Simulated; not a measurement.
F on the 1x1 (100) surface of monoclinic ZrO2 (cut with top plane 2 O), one in a 1x1 cell, started at the site 'over Zr at depth 1.1 Å'

Host crystal: monoclinic ZrO2, with a band gap (PBE, scalar-relativistic without spin-orbit coupling).

Level of theory: r2SCAN, at the PBE geometry and the start's symmetry (plane waves to 500 eV, PAW).

Slab: 25 atoms, 9.4 Å thick at the start under the adsorbate (thin: gaps and levels are the slab's own); k 4x4x1, smearing 0.01 eV, dipole-corrected; single point; no symmetry held, on the structure that PBE left; spin-polarised, ending with about 1.0 μB a cell, a value that depends on the mesh; orders that need a larger cell were not tried, no spin-orbit, no U, no dispersion correction. The slab shows no gap over 0.04 eV on its mesh. The program's check for a lower electronic state was not made. At the end it is bonded to Zr. In PBE it is, or lies within 0.03 eV of, the lowest of the starts that converged; the order may differ at this level.

```yaml
adsorption energy against ½ F2(g) at the same level: -1.76 eV
work_function_of_the_top_face: 8.89 eV
change_of_the_step_from_the_bottom_to_the_top_vacuum_level_against_the_clean_slab: 1.32 eV
height of the binding atom over the mean of the host atoms within 0.3 Å of the top one: 0.445 Å
nearest_host_atoms_of_the_binding_atom: Zr at 1.92 Å, O at 2.77 Å, O at 2.82 Å
caution: the clean host was not checked against rearrangement in a larger or rattled cell
note: in the relaxation the adsorbate left its starting site by 1.5 Å
cost: around 10 core-minutes (rough)
```

A negative adsorption energy means that the adsorbate is more stable on the surface than in its reference.
